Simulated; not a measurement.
**BAs: response to strain**

Consider BAs in the zinc blende structure (space group F-43m, No. 216; a = 4.809 Å). Axes: x, y, z lie along the cube axes.

Strains are applied to the cell and any free atomic positions relax; under biaxial strain the out-of-plane vector relaxes too.

All numbers come from an electronic-structure code, PBE, PAW, cutoff 420 eV, scalar-relativistic without spin-orbit coupling.

| biaxial strain, plane normal [111], relaxed out of plane (%) | out-of-plane strain (%) |
|---|---|
| -2.5 | 0.57 |
| -2.08 | 0.47 |
| -1.67 | 0.37 |
| -1.25 | 0.28 |
| -0.83 | 0.18 |
| -0.42 | ? |
| 0 | 0.00 |

Fit ε⊥ = −νε + γε² (strains in %) to the rows shown and predict the withheld row.

Least squares on the printed values gives ν = 0.21 (the biaxial Poisson response) and γ = 0.006 (largest residual 0.00 %); this predicts 0.09 %, and the run gives 0.09 %, in agreement.

Stability against distortions was not tested.
